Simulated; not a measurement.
The reference is BAs in the zinc blende structure (space group F-43m, No. 216; a = 4.784 Å).

The other end (x = 1) is BN in the zinc blende structure (space group F-43m, No. 216): 5.88 Å³/atom, gap 5.00 eV.

Calculations: r2SCAN (plane waves to 500 eV, PAW, no spin-orbit coupling).

Before the change:

Volume per atom: 13.69 Å³

Modification: a fraction x = 0.333 of the As sites is given to N, ordered in a cell of 6 atoms (starting symmetry Imm2) and fully relaxed.

Starting cell:

```
CELL_PARAMETERS angstrom
      0.00000    -2.22959    -2.22959
     -4.45917     0.00000     0.00000
      2.22959     4.45917    -2.22959
ATOMIC_POSITIONS crystal
  As 0.50000 0.25000 0.00000
  As 0.83333 0.58333 0.66667
  N  0.16667 0.91667 0.33333
  B  0.00000 0.00000 0.00000
  B  0.33333 0.33333 0.66667
  B  0.66667 0.66667 0.33333
```

Q: What does the calculation give for the volume per atom after the change?

A: The volume per atom drops by 2.87 Å³ to 10.82 Å³.

Q: How does this affect the mixing energy?

A: The mixing energy comes out as +0.449 eV/atom.

These are small ordered cells, not random alloys; other orderings at the same x differ. Whether these cells are dynamically stable was not tested.

The program is a first-principles code.
